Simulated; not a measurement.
What pressure 0.7 GPa does to NiSi

Start from NiSi (space group Pmmn, No. 59; a = 2.958 Å, b = 3.268 Å, c = 4.676 Å; non-magnetic; a cell from a computed database, its experimental status unchecked).

The change: cell and atoms relaxed at a pressure of 0.7 GPa.

Level of theory: PBEsol, PAW, cutoff 420 eV, no SOC. k-mesh 16×14×10 (Γ-centred); smearing 0.05 eV (Fermi–Dirac).

* **Volume per atom**: 11.25 Å³ (base 11.30 Å³)
* **Enthalpy H = E + PV relative to the base's energy**: +0.05 eV/atom
* **Band gap**: zero (base zero)

Load acts through the strain it causes; cell and atoms are relaxed under it. No phonon test of stability was made. Starting moments died away, wholly or in part, for the base; another magnetic solution may exist. All final runs are without spin polarisation.
